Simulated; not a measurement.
Base system: Ge in the diamond structure (space group Fd-3m, No. 227; a = 5.762 Å). Axes: x, y, z lie along the cube axes.

Method: PBE, PAW, 420 eV (spin-orbit coupling left out).

Before the change:

```
Quantity                        Result
-----------------------------  -------
Pressure                       0.0 GPa
Shortest interatomic distance  2.495 Å
```

Perturbation: compressive biaxial strain of 1.50 % in the plane normal to [001], as in epitaxy on a mismatched substrate; the out-of-plane cell vector and the atoms relax.

Q: What does the calculation give for the pressure, shortest interatomic distance and energy relative to the base after the change?

A: The pressure (mean of the normal stresses, compression positive) goes from zero to 1.2 GPa; the shortest interatomic distance falls by 0.016 Å (2.495 Å → 2.479 Å); the energy increases by 4.0 meV/atom.

Whether these cells are dynamically stable was not tested.
